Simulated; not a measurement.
A structure of SnS2 on ZrSe2 (ZrSe2 octahedral (1T); SnS2 octahedral (1T); the planes next to the gap being Se below and S above; layers strained to one cell) off equilibrium:

```
CELL_PARAMETERS angstrom
      3.75505     0.00000     0.00000
     -1.87752     3.25197     0.00000
      0.00000     0.00000    27.22000
ATOMIC_POSITIONS crystal
  Se 0.66667 0.33333 0.33064
  Zr 0.00000 0.00000 0.38868
  Se 0.33333 0.66667 0.44673
  S  0.00000 0.00000 0.56062
  Sn 0.33333 0.66667 0.61499
  S  0.66667 0.33333 0.66936
```

Calculation: PBE (plane waves to 420 eV, PAW). Scalar-relativistic, without spin–orbit coupling. Its k-point mesh 9×9×1, Fermi–Dirac width 0.01 eV. A dipole correction is on.

### Question
What forces act on the atoms (eV/Å, in the order given)?

### Answer
```
atom     Fx     Fy      Fz
----  -----  -----  ------
Se1   0.000  0.000  -0.219
Zr2   0.000  0.000  -0.037
Se3   0.000  0.000   0.138
S4    0.000  0.000   0.250
Sn5   0.000  0.000   0.064
S6    0.000  0.000  -0.197
```
